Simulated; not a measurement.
Consider a (110) superlattice of 7 layers of CdO and 7 of YN (both in the rock salt type), in-plane lattice that of CdO; the cell holds Cd7O7Y7N7. Offsets are the edge of YN less that of CdO.

Methods: PBE (plane waves to 420 eV, PAW); HSE06 (plane waves to 420 eV, PAW); HSE06 with spin-orbit coupling (plane waves to 420 eV, PAW). Geometries and values that name no level are of the first. Values not marked SOC have no spin–orbit coupling; PBE gaps are too small against experiment. Its k-point mesh 9×7×2, Fermi–Dirac width 0.01 eV. HSE06 ran on meshes of its own (5×4×1, 6×4×6, 5×4×5); its edges and gaps are taken over the mesh and over extra points off it, mostly where PBE has its edges.

### Question
Predict its period, gap and band alignment.

### Answer
The period comes out as 24.06 Å. The in-plane lattice vector is 3.371 Å, the PBE gap of the superlattice over the mesh and listed points off it is closed, bands overlapping by 0.1 eV and the HSE06 gap of the superlattice over the mesh and listed points off it is under 0.05 eV. The HSE06+SOC gap of the superlattice over the mesh and listed points off it is under 0.05 eV and the valence offset with the HSE06 line-up is +1.71 eV. The conduction offset with the HSE06 line-up comes out as +1.82 eV and the valence offset (HSE06+SOC) is +1.69 eV. The conduction offset (HSE06+SOC) is +1.80 eV and the alignment (HSE06+SOC) is type III (broken gap).
